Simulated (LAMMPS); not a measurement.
MD of NiAl (CsCl type) at zero pressure, 1024 atoms, as a liquid; each row is its own run.

Model: classical MD, pair style meam, file MoCoNiVFeAlCr_2nn.meam (LAMMPS).

```
T (K)  D(Al) (cm²/s)
-----  -------------
1710         2.41e-5
1900         3.99e-5
2090         4.89e-5
2660        0.000110
```

Q: Fit an Arrhenius law, ln y = a + b / x, to these rows (x is the first column, y the second) and predict the run at x = 2380.

A: Least squares gives a = -6.4543 and b = -7116. The slope times kB gives an activation energy of 0.61 eV. At x = 2380 the fit predicts 7.92e-5 cm²/s. The run itself gave (8.3 ± 0.4) × 10^-5 cm²/s, so the fit is 4.8 % low.

Caution (rows 1710; 1900): this liquid lies under the melting point of about 2110 K that MEAM MoCoNiVFeAlCr_2nn.meam gives, so it is undercooled. The 2090 K row lies just under that point, too close to tell.

Errors of D are the spread over four groups of atoms in one short run; a floor of about 5 %, a picked value, is safer.
